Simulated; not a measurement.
Data:

```
CELL_PARAMETERS angstrom
      0.00000     2.27432     2.27432
      2.27432     0.00000     2.27432
      2.27432     2.27432     0.00000
ATOMIC_POSITIONS crystal
  Zn 0.00000 0.00000 0.00000
  O  0.75000 0.75000 0.75000
```

These are PBEsol with spin-orbit coupling, rigid bands (plane waves, PAW) values and carry that method's errors. Cell: cell and atoms relaxed with PBEsol.

Problem. Predict the hole conductivity mass (n e² τ/σ) at 300 K, by direction if it differs.

Solution. 1.79 mₑ.

Problem. What conductivity effective mass do dilute electrons have at 300 K?

Solution. 0.138 mₑ.

Problem. And the band gap?

Solution. 0.57 eV at this level; semilocal functionals usually fall short of the measured gap.

Rigid bands, one relaxation time for all states, no polarons.

ZnO (F-43m) is not the form stable at room temperature and pressure; it is a metastable, high-pressure, high- or low-temperature or hypothetical form.
